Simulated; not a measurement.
Starting structure for a constructed model of the (111) surface of fcc Pd, a pseudomorphic layer of Re in the other hollow (bottom of the slab: a bare face, its two planes held).

```yaml
crystal:
  lattice:
    - [2.78861, 0.00000, 0.00000]
    - [-1.39431, 2.41501, 0.00000]
    - [0.00000, 0.00000, 30.00000]
  atoms:
    - { symbol: Pd, position: [0.33333, 0.66667, 0.26767] }
    - { symbol: Pd, position: [0.66667, 0.33333, 0.34357] }
    - { symbol: Pd, position: [0.00000, 0.00000, 0.41947] }
    - { symbol: Pd, position: [0.33333, 0.66667, 0.49536] }
    - { symbol: Pd, position: [0.66667, 0.33333, 0.57126] }
    - { symbol: Pd, position: [0.00000, 0.00000, 0.64716] }
    - { symbol: Re, position: [0.66667, 0.33333, 0.73233] }
```

Computed with PBE (plane waves to 420 eV, PAW).

Slab: 7 atoms, 13.9 Å thick at the start; k 15x15x1, smearing 0.1 eV, dipole-corrected; 2 atoms held, the rest relaxed; held to the start's symmetry, so lower structures may exist; no spin, no spin-orbit, no U. Held atoms (counted from 1): 1, 2.

**Question.** Which atoms move most when this structure relaxes, how far, and what energy is gained?

**Answer.** the energy falls by 0.44 eV. In PBE it lies 0.05 eV a 1x1 cell over the lowest computed structure of the same composition (a pseudomorphic layer of Re in the host's stacking). Moves over a fifth of the largest (Å, atoms counted from 1):

| atom | Δx | Δy | Δz |
|---|---|---|---|
| Re7 | 0.00 | 0.00 | -0.36 |

Path of the relaxation:

| step | E − E_final (eV) | largest force component (eV/Å) |
|---|---|---|
| 1 | 0.437 | 1.697 |
| 2 | 0.025 | 0.434 |
| 3 | 0.008 | 0.236 |
| 4 | 0.000 | 0.019 |
| 5 | 0.000 | 0.019 |
